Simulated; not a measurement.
The complex S vacancy + S vacancy in monolayer 1H WS2 (the S site; S 3.14 Å away, along c) and its isolated parts, neutral cells.

These are PBE, PAW (plane waves to 420 eV) values and carry that method's errors. Set-up: 48-site cell; 3×3×1 Γ-centred k-points; no spin–orbit coupling; not converged in cell size.

```csv
defect,charge,"E_f, elements as references (eV)"
S vacancy,0,2.83
S vacancy,0,2.83
```

Is the neutral complex bound against two separate neutral vacancies, and by how much?

The complex has charge 0 and E_f = 5.52 eV: 2.83 + 2.83 − (5.52) = 0.14 eV, a weak binding in this cell. Other cell sizes weren't tried, so so small a value is uncertain.
